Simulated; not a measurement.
## Short convergence ladders for the (111) slab of Mg2Si (cut from a parent of space group no. 225; 9 atoms in the cell)

```yaml
crystal:
  lattice:
    - [4.47666, 0.00000, 0.00000]
    - [2.23833, 3.87690, 0.00000]
    - [0.00000, 0.00000, 23.13801]
  atoms:
    - { symbol: Mg, position: [0.66667, 0.66667, 0.30253] }
    - { symbol: Mg, position: [0.33333, 0.33333, 0.38152] }
    - { symbol: Mg, position: [0.00000, 0.00000, 0.46051] }
    - { symbol: Mg, position: [0.66667, 0.66667, 0.53949] }
    - { symbol: Mg, position: [0.33333, 0.33333, 0.61848] }
    - { symbol: Mg, position: [0.00000, 0.00000, 0.69747] }
    - { symbol: Si, position: [0.00000, 0.00000, 0.34203] }
    - { symbol: Si, position: [0.33333, 0.33333, 0.50000] }
    - { symbol: Si, position: [0.66667, 0.66667, 0.65797] }
```

Base method: LDA (PW92), default PAW files made with PBE (plane waves).

Base settings: basis.ecutwfc = 420 eV; kpoints.mp_grid.grid = 6 6 1; hamiltonian.xc = lda; hamiltonian.pseudopotentials = {kind: paw} (the program's default PAW files); scf.occupations.method = fermi_dirac; scf.occupations.width = 0.01 eV.

The count of work is k-points × plane waves × bands × iterations; it is no time. 

**The vacuum**

The mesh stays at the base's, so the ladder's end is converged at best in this setting alone.

Only quantities that move along the ladder and can be compared are tabulated.

| vacuum between outermost atoms (Å) | free energy less the last step's (meV/atom) | largest difference of a force vector from the last step's (eV/Å) | gap on the mesh (eV) | count of work / last |
|---|---|---|---|---|
| 3.0 | -62.09 | 0.583 | 0.107 | 0.27 |
| 4.0 | -14.96 | 0.183 | 0.244 | 0.34 |
| 5.0 | -1.53 | 0.033 | 0.349 | 0.36 |
| 6.0 | 0.92 | 0.013 | 0.395 | 0.43 |
| 7.0 | 0.80 | 0.008 | 0.413 | 0.46 |
| 8.0 | 0.43 | 0.005 | 0.420 | 0.44 |
| 10.0 | 0.08 | 0.001 | 0.424 | 0.49 |
| 12.0 | 0.01 | 0.000 | 0.425 | 0.54 |
| 14.0 | 0.00 | 0.000 | 0.425 | 0.59 |
| 17.0 | 0.00 | 0.000 | 0.425 | 0.67 |
| 20.0 | 0.00 | 0.000 | 0.425 | 0.74 |
| 25.0 | 0.00 | 0.000 | 0.425 | 0.87 |
| 30.0 | 0.00 | 0.000 | 0.425 | 1.0 |

Smallest vacuum between outermost atoms (Å) that holds the forces within 0.02 eV/Å of the last step, with all finer ones: 6.0, at 0.43 of the last step's count of work; the step before is off by 0.033 eV/Å.

Smallest vacuum between outermost atoms (Å) that holds the free energy within 5 meV/atom of the last step, with all finer ones: 5.0, at 0.36 of the last step's count of work; the step before is off by 15 meV/atom.

Smallest vacuum between outermost atoms (Å) that holds the gap on the mesh within 0.02 eV of the last step, with all finer ones: 7.0; the step before is off by 0.030 eV.

**The plane-wave cutoff**

The mesh stays at the base's, so the ladder's end is converged at best in this setting alone.

Only quantities that move along the ladder and can be compared are tabulated.

```tsv
basis.ecutwfc	free energy less the last step's (meV/atom)	largest difference of a force vector from the last step's (eV/Å)	gap on the mesh (eV)	count of work / last
210 eV	816.90	0.008	0.401	0.12
250 eV	159.24	0.005	0.413	0.16
295 eV	26.72	0.002	0.423	0.21
355 eV	2.65	0.001	0.424	0.27
420 eV	0.36	0.000	0.425	0.36
505 eV	0.16	0.000	0.425	0.47
630 eV	0.06	0.000	0.425	0.64
840 eV	0.00	0.000	0.425	1.0
```

Coarsest basis.ecutwfc that holds the free energy within 5 meV/atom of the last step, with all finer ones: 355 eV, at 0.27 of the last step's count of work; the step before is off by 27 meV/atom.

Coarsest basis.ecutwfc that holds the gap on the mesh within 0.01 eV of the last step, with all finer ones: 295 eV, at 0.21 of the last step's count of work; the step before is off by 0.012 eV.

**The depth of the relaxed slab**

On the (111) slab of Mg2Si (cut from a parent of space group no. 225; 3 atoms in the cell), and deeper slabs.

In this ladder: relax = atoms; relax.f_tol = 0.02 eV/Å.

Surface energy = (E_slab − N e_bulk)/2A, with e_bulk from the bulk crystal on its finest mesh (195 k-points); errors per atom of slab and bulk, whose meshes differ, grow with N.

The mesh stays at the base's, so the ladder's end is converged at best in this setting alone.

Only quantities that move along the ladder and can be compared are tabulated.

| atoms | surface energy (J/m²) | gap on the mesh (eV) | relaxation steps |
|---|---|---|---|
| 3 | 0.751 | 0.737 | 4 |
| 6 | 0.710 | 0.647 | 4 |
| 12 | 0.707 | 0.357 | 5 |
| 15 | 0.710 | 0.300 | 5 |

Smallest size that holds the surface energy within 0.02 J/m² of the last step, with all finer ones: 6; the step before is off by 0.041 J/m².

Smallest size that holds the gap on the mesh within 0.1 eV: not settled: the last two steps still differ by 0.057 eV, over half the tolerance, so the ladder does not show it.

On the base run: the starting cell has typed, rounded lattice constants, without a prior relaxation at this level. The slab is cut from that crystal, and its faces are unrelaxed. Its lattice was rescaled by up to half a per cent. Spin polarisation is off, though cut faces can carry moments; a gap of a slab can lie between surface states.

Keys are those of the program.
